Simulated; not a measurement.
A 72-atom cell of Zn(O,S) started in the wurtzite structure, site fractions O 0.722, S 0.278, short-range order -0.02 among the nearest mixed sites of the first mixed sublattice (0 is random, a negative value favours unlike neighbours), space group P1 at the end. The mixed sublattice has 36 sites.

The mixing enthalpy is taken against the end members in the wurtzite type (which need not be the stable form of ZnS), relaxed in the same cell and mesh.

The numbers are results of PBE (plane waves to 420 eV, PAW), not measurements. Scalar-relativistic, without spin–orbit coupling; PBE gaps are too small against experiment. Its k-point mesh 2×2×2, Fermi–Dirac width 0.01 eV.

```json
[
 {"cell": "ZnO", "energy at zero smearing (eV)": "-139926.431", "PBE gap (eV)": "0.743"},
 {"cell": "ZnS", "energy at zero smearing (eV)": "-152018.179", "PBE gap (eV)": "2.081"},
 {"cell": "Zn18O13S5", "energy at zero smearing (eV)": "-143280.088", "PBE gap (eV)": "0.358"}
]
```

Task: Work out the mixing enthalpy per mixed site and the interaction parameter Ω of a regular solution, and the gap bowing b.

Result: With x = 10/36 of the second end member, ΔH = [-143280.088 − 26/36 × (-139926.431) − 10/36 × (-152018.179)] / 36 = 143.4 meV against the separate end members. Ω = ΔH / x(1 − x) = 715 meV. b = [26/36 × 0.743 + 10/36 × 2.081 − 0.358] / x(1 − x) = 3.77 eV, from this one cell.
